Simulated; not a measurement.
The work function (top / bottom face where they differ) in a series of structures.

Cell A: a slab of Cu (fcc, Fm-3m) cut along (100), 16 atoms, square cell of 5.13 Å (26.4 Å²), symmetry P4/nmm, 5.4 Å thick under 16 Å of vacuum, in-plane vectors held at the crystal's; planes from bottom to top: Cu4 × 4; all atoms within 0.5 Å of the crystal's sites, so no reconstruction; spin state with PBE: run without spin, k-point mesh 9×9×1.
```
Cu
1.0
    5.13338     0.00000     0.00000
    0.00000     5.13338     0.00000
    0.00000     0.00000    21.44477
Cu
16
Cartesian
  0.00000   0.00000   8.04679
  0.00000   2.56669   8.04679
  2.56669   0.00000   8.04679
  2.56669   2.56669   8.04679
  1.28335   1.28335   9.80731
  1.28335   3.85004   9.80731
  3.85004   1.28335   9.80731
  3.85004   3.85004   9.80731
  0.00000   0.00000  11.63747
  0.00000   2.56669  11.63747
  2.56669   0.00000  11.63747
  2.56669   2.56669  11.63747
  1.28335   1.28335  13.39799
  1.28335   3.85004  13.39799
  3.85004   1.28335  13.39799
  3.85004   3.85004  13.39799
```

Cell B: a slab of Cu (fcc, Fm-3m) cut along (100), 18 atoms, square cell of 5.13 Å (26.4 Å²), symmetry P4mm, 7.1 Å thick under 16 Å of vacuum, in-plane vectors held at the crystal's; planes from bottom to top: Cu4 × 4 | Cl2; added, foreign or displaced atoms, above the top plane: two times Cl bound to 4 Cu at 2.46 Å; spin state with PBE: run without spin, k-point mesh 9×9×1.
```yaml
crystal:
  lattice:
    - [5.13338, 0.00000, 0.00000]
    - [0.00000, 5.13338, 0.00000]
    - [0.00000, 0.00000, 23.07143]
  atoms:
    - { symbol: Cu, position: [0.00000, 0.00000, 0.34845] }
    - { symbol: Cu, position: [0.00000, 0.50000, 0.34812] }
    - { symbol: Cu, position: [0.50000, 0.00000, 0.34812] }
    - { symbol: Cu, position: [0.50000, 0.50000, 0.34845] }
    - { symbol: Cu, position: [0.25000, 0.25000, 0.42430] }
    - { symbol: Cu, position: [0.25000, 0.75000, 0.42430] }
    - { symbol: Cu, position: [0.75000, 0.25000, 0.42430] }
    - { symbol: Cu, position: [0.75000, 0.75000, 0.42430] }
    - { symbol: Cu, position: [0.00000, 0.00000, 0.50384] }
    - { symbol: Cu, position: [0.00000, 0.50000, 0.50348] }
    - { symbol: Cu, position: [0.50000, 0.00000, 0.50348] }
    - { symbol: Cu, position: [0.50000, 0.50000, 0.50384] }
    - { symbol: Cu, position: [0.25000, 0.25000, 0.58225] }
    - { symbol: Cu, position: [0.25000, 0.75000, 0.58225] }
    - { symbol: Cu, position: [0.75000, 0.25000, 0.58225] }
    - { symbol: Cu, position: [0.75000, 0.75000, 0.58225] }
    - { symbol: Cl, position: [0.00000, 0.00000, 0.65424] }
    - { symbol: Cl, position: [0.50000, 0.50000, 0.65424] }
```

Plane-wave PAW calculations with the program, its default PAW set, cutoff 420 eV, 500 eV for r2SCAN. The structures are at rest with PBE, within the held lattices; other levels are single points on them. Neutral cells; Fermi-Dirac smearing of at most 0.10 eV in the solids, energies taken to zero width. The lattices are those relaxed with PBE, so at other levels the solids can be strained, which adds to the spread. The structures are the rest points that the relaxations reached, not proven lowest. No Hubbard U is applied. Values are for these cell sizes. A dispersion term ran beside these levels; it doesn't touch the electrons. Vacuum level less Fermi level; the slabs are metallic.

Question: Predict the work function (top / bottom face where they differ) (eV) of each cell with PBE.

Answer: 
```json
[
 {"system": "A", "PBE": "4.53"},
 {"system": "B", "PBE": "5.31 / 4.50"}
]
```

With PBE the top face's value of B exceeds that of A by 0.78 eV.

Question: And at the other levels?

Answer: 
```json
[
 {"system": "A", "r2SCAN": "4.52"},
 {"system": "B", "r2SCAN": "5.44 / 4.51"}
]
```

With r2SCAN the top face's value of B exceeds that of A by 0.92 eV.
